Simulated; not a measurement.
Levels about the gap of amorphous Al$_{28}$O$_{42}$Mo (71 atoms in a cell of 757 Å³, 3.34 g/cm³; zone centre alone, so wide bands show as single levels with stretches between that a denser mesh fills), at the geometry that PBE relaxed, where it gives 0.0 GPa on a denser mesh. Exact exchange is cut at the faces of this small cell, which leaves a finite-size error. The participation number counts the atoms over which a state spreads; weights are charges in smoothed Voronoi cells. The levels come from a single point, so bond lengths are those of that geometry. Method of the levels: HSE06, scalar-relativistic without spin-orbit coupling. Sampling: the zone centre alone; Fermi-Dirac width 0.01 eV; collinear spin, started from moments on atoms (at the end a net moment of 0.0 μB, with unpaired spins of both signs, a broken-symmetry state; no other order was tried). The usual formal charges leave 6 electrons over, so the level spacing at the Fermi energy parts defect or band states and needn't be the band gap. At PBE the levels at both edges of the gap are localised (band-tail or defect states), and the nearest spread-out levels lie 4.5 eV apart at the zone centre. With spare charge at the zone centre alone, a hybrid can open a spacing that a denser mesh would close.

The cell was made by melting and quenching with the CHGNet potential and then relaxed with DFT. O atoms were pushed apart under 1.9 Å during the dynamics, to hinder bonds among them. The hot cell started wider than the set density and was brought back towards it in steps. It is the lowest in DFT energy of 2 quenches. It is a model cell: composition and starting density were chosen by hand, and all elements were melted together. No dispersion term was used. Its density started from a set value of 3.24 and ended at 3.34 g/cm³. Cooling (nominally 340 K/ps over its main leg) ran many orders faster than in experiment, which tends to leave more defects and strain. A cell of this size samples the disorder only roughly. The volume was free in the relaxation, at fixed shape. Stress components on the final sampling reach 3.0 GPa. On a 2×2×2 Γ-centred mesh force components of up to 0.35 eV/Å stay, since the relaxation ran on the zone centre alone.

| E - E(highest filled), eV | filling | spin | participation number | largest on | weight O | weight Mo | weight Al |
|---|---|---|---|---|---|---|---|
| -3.13 | filled | up | 8.0 | O, 2 neighbours | 0.95 | 0.00 | 0.05 |
| -0.38 | filled | dn | 8.8 | Mo, 6 neighbours | 0.36 | 0.23 | 0.41 |
| -0.35 | filled | up | 6.8 | Mo, 6 neighbours | 0.33 | 0.33 | 0.34 |
| -0.23 | filled | dn | 2.2 | Mo, 6 neighbours | 0.23 | 0.67 | 0.10 |
| -0.20 | filled | up | 2.3 | Mo, 6 neighbours | 0.24 | 0.65 | 0.11 |
| -0.11 | filled | up | 5.4 | Mo, 6 neighbours | 0.30 | 0.38 | 0.31 |
| 0.00 | filled | dn | 4.5 | Mo, 6 neighbours | 0.30 | 0.44 | 0.27 |
| 2.56 | empty | up | 24.5 | Mo, 6 neighbours | 0.48 | 0.17 | 0.35 |
| 2.64 | empty | dn | 53.1 | Mo, 6 neighbours | 0.53 | 0.06 | 0.41 |
| 2.93 | empty | up | 3.7 | Mo, 6 neighbours | 0.33 | 0.51 | 0.15 |
| 2.96 | empty | dn | 2.2 | Mo, 6 neighbours | 0.26 | 0.67 | 0.07 |
| 3.36 | empty | up | 2.6 | Mo, 6 neighbours | 0.29 | 0.61 | 0.10 |
| 3.38 | empty | dn | 2.5 | Mo, 6 neighbours | 0.29 | 0.62 | 0.10 |
| 3.98 | empty | up | 2.8 | Mo, 6 neighbours | 0.31 | 0.59 | 0.10 |

Most localised among these is the filled level at -0.23 eV, on a Mo atom, which has 6 neighbours (O 2.06 Å, O 2.19 Å, O 2.25 Å, O 2.31 Å, O 2.33 Å, Al 2.59 Å).
